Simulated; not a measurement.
A structure of zinc blende HgSe, (110) cell, strained to InSb (held in plane at the lattice of InSb) (the substrate's cell is 0.3 % off cubic on its mesh, so the two in-plane strains differ) off equilibrium:

```yaml
crystal:
  lattice:
    - [4.69647, 0.00000, 0.00000]
    - [0.00000, 6.62475, 0.00000]
    - [0.00000, 0.00000, 4.27499]
  atoms:
    - { symbol: Hg, position: [0.00000, 0.00000, 0.00000] }
    - { symbol: Se, position: [0.50000, 0.25000, 0.00000] }
    - { symbol: Hg, position: [0.50000, 0.50000, 0.50000] }
    - { symbol: Se, position: [0.00000, 0.75000, 0.50000] }
```

Level of theory: PBE (plane waves to 420 eV, PAW). Spin–orbit coupling is left out. Its k-point mesh 7×5×7, Fermi–Dirac width 0.01 eV.

Question: What forces act on the atoms (eV/Å, in the order given), and what is the pressure?

Answer: 
```csv
atom,Fx,Fy,Fz
Hg1,0.000,0.161,0.000
Se2,0.000,-0.161,0.000
Hg3,0.000,0.161,0.000
Se4,0.000,-0.161,0.000
```

Pressure: -2.42 GPa.
